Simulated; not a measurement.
**Several settings converged on SiRh (Pnma, 8 atoms in the cell)**

```
CELL_PARAMETERS angstrom
      5.56518     0.00000     0.00000
      0.00000     3.09727     0.00000
      0.00000     0.00000     6.40737
ATOMIC_POSITIONS crystal
  Si 0.18388 0.25000 0.44357
  Si 0.81612 0.75000 0.55643
  Si 0.31612 0.75000 0.94357
  Si 0.68388 0.25000 0.05643
  Rh 0.00210 0.25000 0.79725
  Rh 0.99790 0.75000 0.20275
  Rh 0.49790 0.75000 0.29725
  Rh 0.50210 0.25000 0.70275
```

Base method: LDA (PW92), default PAW files made with PBE (plane waves).

Base settings: basis.ecutwfc = 420 eV; kpoints.mp_grid.grid = 6 11 5; hamiltonian.xc = lda; hamiltonian.pseudopotentials = {kind: paw} (the program's default PAW files); scf.occupations.method = fermi_dirac; scf.occupations.width = 0.1 eV.

Core times come from one kind of shared machine, to one figure; runs under 30 s give none.

**Zone-centre phonons against the mesh**

In this ladder: phonons.method = dfpt.

Frequencies are those of the unrelaxed cell, without the LO-TO term of polar crystals.

Only quantities that move along the ladder and can be compared are tabulated.

```tsv
kpoints.mp_grid.grid	highest zone-centre frequency (cm⁻¹)	lowest optical frequency (cm⁻¹)	core time / last (rough)
2 3 2	438.1	109.0	0.1
2 4 2	386.4	109.2	0.2
3 4 2	392.5	107.5	0.2
4 7 3	422.8	113.2	0.3
6 10 5	414.7	111.7	1
```

Coarsest kpoints.mp_grid.grid that holds the lowest optical frequency within 2 cm⁻¹: not settled: the last two steps still differ by 1.5 cm⁻¹, over half the tolerance, so the ladder does not show it.

Coarsest kpoints.mp_grid.grid that holds the highest zone-centre frequency within 10 cm⁻¹: not settled: the last two steps still differ by 8.1 cm⁻¹, over half the tolerance, so the ladder does not show it.

**The force threshold of a relaxation**

On SiRh (Pm, 8 atoms in the cell): one atom moved by 0.15 angstrom.

In this ladder: relax = atoms.

The mesh stays at the base's.

Only quantities that move along the ladder and can be compared are tabulated.

| relax.f_tol | largest force left (eV/Å) | relaxation steps | core time / last (rough) |
|---|---|---|---|
| 0.2 eV/Å | 0.0126 | 3 | 0.5 |
| 0.05 eV/Å | 0.0121 | 4 | 0.7 |
| 0.02 eV/Å | 0.0119 | 4 | 0.6 |
| 0.001 eV/Å | 0.0009 | 6 | 1 |

The threshold is an upper bound on the largest force left, which therefore has no converged value of its own. The force left can lie well below the threshold, as at 0.2 eV/Å here.

On the base run: the starting cell comes from a database of computed structures (which also holds hypothetical and non-ambient phases and stackings), without a prior relaxation at this level. Its lattice was rescaled by up to half a per cent. Spin polarisation is off. In the base run, with a pressure of about -9 GPa the cell is away from its equilibrium volume at this level.

Keys are those of the program.
